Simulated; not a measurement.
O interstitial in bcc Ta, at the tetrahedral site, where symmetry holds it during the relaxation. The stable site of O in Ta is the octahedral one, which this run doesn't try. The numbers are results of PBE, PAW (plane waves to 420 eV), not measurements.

Input file:

Input:
```yaml
crystal:
  lattice:
    - [9.95709084, 0.0, 0.0]
    - [0.0, 9.95709084, 0.0]
    - [0.0, 0.0, 9.95709084]
  atoms:
    - { symbol: Ta, position: [0.0, 0.0, 0.0] }
    - { symbol: Ta, position: [0.1666666667, 0.1666666667, 0.1666666667] }
    - { symbol: Ta, position: [0.0, 0.0, 0.3333333333] }
    - { symbol: Ta, position: [0.1666666667, 0.1666666667, 0.5] }
    - { symbol: Ta, position: [0.0, 0.0, 0.6666666667] }
    - { symbol: Ta, position: [0.1666666667, 0.1666666667, 0.8333333333] }
    - { symbol: Ta, position: [0.0, 0.3333333333, 0.0] }
    - { symbol: Ta, position: [0.1666666667, 0.5, 0.1666666667] }
    - { symbol: Ta, position: [0.0, 0.3333333333, 0.3333333333] }
    - { symbol: Ta, position: [0.1666666667, 0.5, 0.5] }
    - { symbol: Ta, position: [0.0, 0.3333333333, 0.6666666667] }
    - { symbol: Ta, position: [0.1666666667, 0.5, 0.8333333333] }
    - { symbol: Ta, position: [0.0, 0.6666666667, 0.0] }
    - { symbol: Ta, position: [0.1666666667, 0.8333333333, 0.1666666667] }
    - { symbol: Ta, position: [0.0, 0.6666666667, 0.3333333333] }
    - { symbol: Ta, position: [0.1666666667, 0.8333333333, 0.5] }
    - { symbol: Ta, position: [0.0, 0.6666666667, 0.6666666667] }
    - { symbol: Ta, position: [0.1666666667, 0.8333333333, 0.8333333333] }
    - { symbol: Ta, position: [0.3333333333, 0.0, 0.0] }
    - { symbol: Ta, position: [0.5, 0.1666666667, 0.1666666667] }
    - { symbol: Ta, position: [0.3333333333, 0.0, 0.3333333333] }
    - { symbol: Ta, position: [0.5, 0.1666666667, 0.5] }
    - { symbol: Ta, position: [0.3333333333, 0.0, 0.6666666667] }
    - { symbol: Ta, position: [0.5, 0.1666666667, 0.8333333333] }
    - { symbol: Ta, position: [0.3333333333, 0.3333333333, 0.0] }
    - { symbol: Ta, position: [0.5, 0.5, 0.1666666667] }
    - { symbol: Ta, position: [0.3333333333, 0.3333333333, 0.3333333333] }
    - { symbol: Ta, position: [0.5, 0.5, 0.5] }
    - { symbol: Ta, position: [0.3333333333, 0.3333333333, 0.6666666667] }
    - { symbol: Ta, position: [0.5, 0.5, 0.8333333333] }
    - { symbol: Ta, position: [0.3333333333, 0.6666666667, 0.0] }
    - { symbol: Ta, position: [0.5, 0.8333333333, 0.1666666667] }
    - { symbol: Ta, position: [0.3333333333, 0.6666666667, 0.3333333333] }
    - { symbol: Ta, position: [0.5, 0.8333333333, 0.5] }
    - { symbol: Ta, position: [0.3333333333, 0.6666666667, 0.6666666667] }
    - { symbol: Ta, position: [0.5, 0.8333333333, 0.8333333333] }
    - { symbol: Ta, position: [0.6666666667, 0.0, 0.0] }
    - { symbol: Ta, position: [0.8333333333, 0.1666666667, 0.1666666667] }
    - { symbol: Ta, position: [0.6666666667, 0.0, 0.3333333333] }
    - { symbol: Ta, position: [0.8333333333, 0.1666666667, 0.5] }
    - { symbol: Ta, position: [0.6666666667, 0.0, 0.6666666667] }
    - { symbol: Ta, position: [0.8333333333, 0.1666666667, 0.8333333333] }
    - { symbol: Ta, position: [0.6666666667, 0.3333333333, 0.0] }
    - { symbol: Ta, position: [0.8333333333, 0.5, 0.1666666667] }
    - { symbol: Ta, position: [0.6666666667, 0.3333333333, 0.3333333333] }
    - { symbol: Ta, position: [0.8333333333, 0.5, 0.5] }
    - { symbol: Ta, position: [0.6666666667, 0.3333333333, 0.6666666667] }
    - { symbol: Ta, position: [0.8333333333, 0.5, 0.8333333333] }
    - { symbol: Ta, position: [0.6666666667, 0.6666666667, 0.0] }
    - { symbol: Ta, position: [0.8333333333, 0.8333333333, 0.1666666667] }
    - { symbol: Ta, position: [0.6666666667, 0.6666666667, 0.3333333333] }
    - { symbol: Ta, position: [0.8333333333, 0.8333333333, 0.5] }
    - { symbol: Ta, position: [0.6666666667, 0.6666666667, 0.6666666667] }
    - { symbol: Ta, position: [0.8333333333, 0.8333333333, 0.8333333333] }
    - { symbol: O, position: [0.333333, 0.083333, 0.166667] }
  host:
    repeats: [3, 3, 3]
    atoms:
      - { symbol: Ta, position: [0.0, 0.0, 0.0] }
      - { symbol: Ta, position: [0.5, 0.5, 0.5] }
basis:
  ecutwfc: 420
  ecutrho_ratio: 4
  xc_grid: 2
kpoints:
  mp_grid: { grid: [4, 4, 4], shift: [0.5, 0.5, 0.5] }
hamiltonian:
  xc: pbe
  dispersion: none
  pseudopotentials: { kind: paw }
scf:
  n_extra_bands: 80
  occupations: { method: fermi_dirac, width: 0.05 }
relax:
  f_tol: 0.02
  max_steps: 90
checkpoint:
  write: qp0m0.run
  write_every: 1000
output:
  forces: true
```

Log, shortened and rounded:

```
WARN the atoms were moved onto the symmetric positions of the space group found under crystal.symmetry.tolerance 1.0e-5 (fractional …
Relaxation: its limit of steps is 90 (relax.max_steps)
WARN dft: RAYON_NUM_THREADS=8 ignored (pool sized by the plan → 8); use --threads N
Pseudopotentials: kind: paw
Pseudopotential: Ta, paw, valence charge 13
Pseudopotential: O, paw, valence charge 6
Functional definition: PBE
Crystal: 55 atoms, lattice volume = 987.182 Å³
Basis set: ecut = 420 eV, 19309 PW (Γ), exchange–correlation on 144×144×144 points (8 copies of the dense FFT grid, shifted against one another)
Bands: 434, of which v1, the nominal top of the filled ones, is band 354 counted from 1 (353 counted from 0)
Symmetry: 8 space group operations
Space group: P-4m2 (ITA 115), of the structure as read, at distance tolerance 1.0e-4 Å
k-points: 6 of 64 (time reversal used)
Initial density: superposition of atomic densities (neutral atoms: chi_scale 0, normalization atom), corrected by the library's trained network
Initial wavefunctions: pseudopotential atomic-orbital guess
Eigensolver: davidson
Functional: x = pbe(κ = 0.804, μ = 0.219515), c = pbe(β = 0.066725)
SCF iter   1: F=—  HF=-536907.492096 eV  |F-HF|=—  |Δ(HF+E_count)|=         —  Δρ=5.40e-3  dr2=1.54e0  ethr=1.77e-3  ⟨swp⟩=7.0  Hψ=10775  notcnv=0  defer=80
all-band conjugate gradients solve this SCF's bands
preconditioner: auto → Kerker (q_TF=auto, 2.581 Å⁻¹)
SCF iter   2: F=—  HF=-536907.416387 eV  |F-HF|=—  |Δ(HF+E_count)|=   7.57e-2  Δρ=2.81e-3  dr2=4.47e-1  ethr=2.18e-4  ⟨swp⟩=2.0  Hψ=3013  notcnv=0  defer=227
SCF iter   3: F=—  HF=-536907.393074 eV  |F-HF|=—  |Δ(HF+E_count)|=   2.33e-2  Δρ=4.65e-4  dr2=2.07e-3  ethr=6.31e-5  ⟨swp⟩=2.0  Hψ=2679  notcnv=0  defer=227
SCF iter   4: F=—  HF=-536907.394548 eV  |F-HF|=—  |Δ(HF+E_count)|=   1.47e-3  Δρ=1.90e-4  dr2=3.49e-4  ethr=2.92e-7  ⟨swp⟩=2.0  Hψ=3158  notcnv=0  defer=227
SCF iter   5: F=—  HF=-536907.394511 eV  |F-HF|=—  |Δ(HF+E_count)|=   3.74e-5  Δρ=6.45e-5  dr2=3.83e-5  ethr=4.92e-8  ⟨swp⟩=2.0  Hψ=3644  notcnv=0  defer=229
SCF iter   6: F=-536907.394507 eV  HF=-536907.394507 eV  |F-HF|=3.74e-7  |Δ(HF+E_count)|=   3.88e-6  Δρ=1.15e-5  dr2=1.20e-6  ethr=1.41e-9  ⟨swp⟩=4.0  Hψ=7755  notcnv=0
SCF 1 converged in 6 iterations: F = -536907.394507 eV  dr2 = 1.20e-6
relax step   1: F+E_penalty+E_count = -536907.39450651 eV  Δ(F+E_penalty+E_count) = +0.000e0 eV  max|allowed force component| = 4.979e0 eV/Å  Δτ_max = 0.0000 Å  (6 SCF iters, dr2 threshold 1.00e-5 eV, accepted)
relax step   2: F+E_penalty+E_count = -536909.18558515 eV  Δ(F+E_penalty+E_count) = -1.791e0 eV  max|allowed force component| = 8.341e-1 eV/Å  Δτ_max = 0.1949 Å  (7 SCF iters, dr2 threshold 1.00e-4 eV, accepted)
relax step   3: F+E_penalty+E_count = -536909.40902500 eV  Δ(F+E_penalty+E_count) = -2.234e-1 eV  max|allowed force component| = 2.787e-1 eV/Å  Δτ_max = 0.0790 Å  (6 SCF iters, dr2 threshold 4.35e-5 eV, accepted)
relax step   4: F+E_penalty+E_count = -536909.44581519 eV  Δ(F+E_penalty+E_count) = -3.679e-2 eV  max|allowed force component| = 9.903e-2 eV/Å  Δτ_max = 0.0466 Å  (6 SCF iters, dr2 threshold 4.85e-6 eV, accepted)
relax step   5: F+E_penalty+E_count = -536909.45035659 eV  Δ(F+E_penalty+E_count) = -4.541e-3 eV  max|allowed force component| = 2.430e-2 eV/Å  Δτ_max = 0.0103 Å  (6 SCF iters, dr2 threshold 1.09e-6 eV, accepted)
relax step   6: F+E_penalty+E_count = -536909.45079304 eV  Δ(F+E_penalty+E_count) = -4.365e-4 eV  max|allowed force component| = 5.658e-3 eV/Å  Δτ_max = 0.0021 Å  (6 SCF iters, accepted)
the relaxation is at rest under the 8 symmetry operations that the run kept from its start: a minimum is not shown …
SCF converged after 6 iterations
Free energy (F): -536909.450793 eV
Harris-Foulkes:  -536909.450793 eV  (|F-HF|=1.16e-10)
Internal energy: -536908.892848 eV  (E = F + TS)
E sigma→0 (E₀):  -536909.171820 eV
Entropy (-TS):   -0.557945 eV (-10.144 meV/atom)
Fermi energy:    18.451348 eV
--- Per-component energies (eV) ---
  E_band       = -5709.566048
  E_kinetic    = 19937.368564
  E_local      = -30209.265478  (includes V_loc(G=0)·N_el)
  E_nonlocal   = 846.707973
  E_hartree    = 10483.036566
  E_xc         = -11870.412860
  E_vxc        = -11112.550932  (∫ρ·V_xc dr)
  E_paw        = -453577.320714  (= ΣΔE_a)
  E_vpaw       = -6137.909215  (= ΣTr[D̂ρ^β])
  E_aug_tail   = 0.009922  (compensation charges beyond the density's cutoff)
  E_ewald      = -72519.016821
  E_smearing   = -0.557945  (= −TS)
  E_closure    = 0.000000  (closes the sum)
  Σ components = -536909.450793   (vs F -536909.450793, Δ=0.00e0)
  [band-id]    e_kinetic+e_local+e_nonlocal+2·e_hartree+e_vxc+e_vpaw+e_augmentation_tail = -5709.566033   (vs E_band -5709.566048, Δ=1.53e-5)
--- Forces (eV/Å), atoms counted from 1 ---
  atom   1  Ta     0.00121498    -0.00096793    -0.00006521
  atom   2  Ta    -0.00056326    -0.00270853     0.00000000
  atom   3  Ta     0.00121498    -0.00096793     0.00006521
  atom   4  Ta    -0.00006521     0.00096793    -0.00121498
  atom   5  Ta    -0.00101846    -0.00024483     0.00000000
  atom   6  Ta    -0.00006521     0.00096793     0.00121498
  atom   7  Ta    -0.00016408     0.00034057    -0.00007890
  atom   8  Ta    -0.00136377     0.00252557     0.00000000
  atom   9  Ta    -0.00016408     0.00034057     0.00007890
  atom  10  Ta    -0.00004206    -0.00022260    -0.00075327
  atom  11  Ta     0.00040076     0.00091261     0.00000000
  atom  12  Ta    -0.00004206    -0.00022260     0.00075327
  atom  13  Ta     0.00075327     0.00022260    -0.00004206
  atom  14  Ta    -0.00565784     0.00197785     0.00000000
  atom  15  Ta     0.00075327     0.00022260     0.00004206
  atom  16  Ta    -0.00007890    -0.00034057     0.00016408
  atom  17  Ta    -0.00075119    -0.00150527     0.00000000
  atom  18  Ta    -0.00007890    -0.00034057    -0.00016408
  atom  19  Ta    -0.00000000     0.00270853    -0.00056326
  atom  20  Ta     0.00056326    -0.00270853     0.00000000
  atom  21  Ta    -0.00000000     0.00270853     0.00056326
  atom  22  Ta     0.00006521     0.00096793    -0.00121498
  atom  23  Ta     0.00000000     0.00053329     0.00000000
  atom  24  Ta     0.00006521     0.00096793     0.00121498
  atom  25  Ta     0.00000000    -0.00197785    -0.00565784
  atom  26  Ta     0.00136377     0.00252557     0.00000000
  atom  27  Ta     0.00000000    -0.00197785     0.00565784
  atom  28  Ta     0.00004206    -0.00022260    -0.00075327
  atom  29  Ta     0.00000000    -0.00003981     0.00000000
  atom  30  Ta     0.00004206    -0.00022260     0.00075327
  atom  31  Ta     0.00000000    -0.00252557    -0.00136377
  atom  32  Ta     0.00565784     0.00197785     0.00000000
  atom  33  Ta     0.00000000    -0.00252557     0.00136377
  atom  34  Ta     0.00007890    -0.00034057     0.00016408
  atom  35  Ta     0.00000000     0.00061006     0.00000000
  atom  36  Ta     0.00007890    -0.00034057    -0.00016408
  atom  37  Ta    -0.00121498    -0.00096793    -0.00006521
  atom  38  Ta    -0.00000000    -0.00053329     0.00000000
  atom  39  Ta    -0.00121498    -0.00096793     0.00006521
  atom  40  Ta     0.00000000     0.00024483     0.00101846
  atom  41  Ta     0.00101846    -0.00024483     0.00000000
  atom  42  Ta     0.00000000     0.00024483    -0.00101846
  atom  43  Ta     0.00016408     0.00034057    -0.00007890
  atom  44  Ta     0.00000000    -0.00061006     0.00000000
  atom  45  Ta     0.00016408     0.00034057     0.00007890
  atom  46  Ta    -0.00000000     0.00150527     0.00075119
  atom  47  Ta    -0.00040076     0.00091261     0.00000000
  atom  48  Ta    -0.00000000     0.00150527    -0.00075119
  atom  49  Ta    -0.00075327     0.00022260    -0.00004206
  atom  50  Ta    -0.00000000     0.00003981     0.00000000
  atom  51  Ta    -0.00075327     0.00022260     0.00004206
  atom  52  Ta     0.00000000    -0.00091261    -0.00040076
  atom  53  Ta     0.00075119    -0.00150527     0.00000000
  atom  54  Ta     0.00000000    -0.00091261     0.00040076
  atom  55  O      0.00000000     0.00000000     0.00000000
  max |Σ_I F_I| component: 6.29e-18 eV/Å
--- Band table ---
  band table: none
--- Relaxed structure (6 steps of the walk, 6 accepted, 0 SCFs on fresh bases) ---
  F+E_penalty+E_count = -536909.45079304 eV   max|allowed force component| = 5.658e-3 eV/Å
  atoms:
    - { symbol: Ta, position: [-0.001125, -0.000842, -0.000194] }
    - { symbol: Ta, position: [0.149747, 0.172689, 0.166667] }
    - { symbol: Ta, position: [-0.001125, -0.000842, 0.333527] }
    - { symbol: Ta, position: [0.166473, 0.167509, 0.501125] }
    - { symbol: Ta, position: [-0.001404, -6.4405e-05, 0.666667] }
    - { symbol: Ta, position: [0.166473, 0.167509, 0.832209] }
    - { symbol: Ta, position: [-0.003226, 0.336370, -0.003406] }
    - { symbol: Ta, position: [0.166309, 0.498769, 0.166667] }
    - { symbol: Ta, position: [-0.003226, 0.336370, 0.336739] }
    - { symbol: Ta, position: [0.167466, 0.500970, 0.500242] }
    - { symbol: Ta, position: [-0.000324, 0.333118, 0.666667] }
    - { symbol: Ta, position: [0.167466, 0.500970, 0.833092] }
    - { symbol: Ta, position: [-0.000242, 0.665696, 0.000800] }
    - { symbol: Ta, position: [0.159747, 0.826838, 0.166667] }
    - { symbol: Ta, position: [-0.000242, 0.665696, 0.332534] }
    - { symbol: Ta, position: [0.163261, 0.830297, 0.503226] }
    - { symbol: Ta, position: [-0.000159, 0.666595, 0.666667] }
    - { symbol: Ta, position: [0.163261, 0.830297, 0.830108] }
    - { symbol: Ta, position: [0.333333, -0.006022, -0.016920] }
    - { symbol: Ta, position: [0.516920, 0.172689, 0.166667] }
    - { symbol: Ta, position: [0.333333, -0.006022, 0.350253] }
    - { symbol: Ta, position: [0.500194, 0.167509, 0.501125] }
    - { symbol: Ta, position: [0.333333, -0.000333, 0.666667] }
    - { symbol: Ta, position: [0.500194, 0.167509, 0.832209] }
    - { symbol: Ta, position: [0.333333, 0.339829, -0.006919] }
    - { symbol: Ta, position: [0.500358, 0.498769, 0.166667] }
    - { symbol: Ta, position: [0.333333, 0.339829, 0.340253] }
    - { symbol: Ta, position: [0.499200, 0.500970, 0.500242] }
    - { symbol: Ta, position: [0.333333, 0.332658, 0.666667] }
    - { symbol: Ta, position: [0.499200, 0.500970, 0.833092] }
    - { symbol: Ta, position: [0.333333, 0.667897, -0.000358] }
    - { symbol: Ta, position: [0.506919, 0.826838, 0.166667] }
    - { symbol: Ta, position: [0.333333, 0.667897, 0.333691] }
    - { symbol: Ta, position: [0.503406, 0.830297, 0.503226] }
    - { symbol: Ta, position: [0.333333, 0.666728, 0.666667] }
    - { symbol: Ta, position: [0.503406, 0.830297, 0.830108] }
    - { symbol: Ta, position: [0.667791, -0.000842, -0.000194] }
    - { symbol: Ta, position: [0.833333, 0.167000, 0.166667] }
    - { symbol: Ta, position: [0.667791, -0.000842, 0.333527] }
    - { symbol: Ta, position: [0.833333, 0.166731, 0.501404] }
    - { symbol: Ta, position: [0.668071, -6.4405e-05, 0.666667] }
    - { symbol: Ta, position: [0.833333, 0.166731, 0.831929] }
    - { symbol: Ta, position: [0.669892, 0.336370, -0.003406] }
    - { symbol: Ta, position: [0.833333, 0.499939, 0.166667] }
    - { symbol: Ta, position: [0.669892, 0.336370, 0.336739] }
    - { symbol: Ta, position: [0.833333, 0.500072, 0.500159] }
    - { symbol: Ta, position: [0.666990, 0.333118, 0.666667] }
    - { symbol: Ta, position: [0.833333, 0.500072, 0.833174] }
    - { symbol: Ta, position: [0.666908, 0.665696, 0.000800] }
    - { symbol: Ta, position: [0.833333, 0.834008, 0.166667] }
    - { symbol: Ta, position: [0.666908, 0.665696, 0.332534] }
    - { symbol: Ta, position: [0.833333, 0.833548, 0.500324] }
    - { symbol: Ta, position: [0.666826, 0.666595, 0.666667] }
    - { symbol: Ta, position: [0.833333, 0.833548, 0.833010] }
    - { symbol: O, position: [0.333333, 0.083333, 0.166667] }
```
